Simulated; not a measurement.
The reference is SiC in the zinc blende structure (space group F-43m, No. 216).

```yaml
crystal:
  lattice:
    - [0.00000, 2.17843, 2.17843]
    - [2.17843, 0.00000, 2.17843]
    - [2.17843, 2.17843, 0.00000]
  atoms:
    - { symbol: Si, position: [0.00000, 0.00000, 0.00000] }
    - { symbol: C, position: [0.25000, 0.25000, 0.25000] }
```

Cartesian axes are those of the cell as printed.

Method: PBEsol (PAW; 420 eV plane waves; without spin-orbit coupling).

Base values:

| Item | Value |
|---|---|
| Valley order | X along ⟨100⟩ 1.24 eV |
| Valence-band top at Γ | 0.00, 0.00, 0.00 eV |
| Electron mass | 0.62 mₑ along k, 0.22 mₑ across (at X) |

Now apply this change: uniaxial strain ε_zz = +0.50 %, all other strain components held at zero; the atoms relax in the strained cell.

Task: What happens to the valley order?

Result: The valley order (the lowest conduction-band minima on the path, energy above the VBM, named in the base's zone) becomes X along [010] (and, by symmetry, [100]) 1.22 eV; X along [001] 1.27 eV (base: X along ⟨100⟩ 1.24 eV).

Task: Estimate the effect on the valence-band top at Γ.

Result: The valence-band top at Γ (three highest levels, from the VBM) changes from 0.00, 0.00, 0.00 eV to 0.00, 0.00, -0.03 eV.

Task: How does this affect the energy relative to the base?

Result: The energy increases by 0.3 meV/atom.

The levels and masses belong to the bands next to the band gap. Masses are band curvatures over ±0.01 Å⁻¹ around the edge. Along k means along the line from Γ to the band edge. Stability against distortions was not tested.
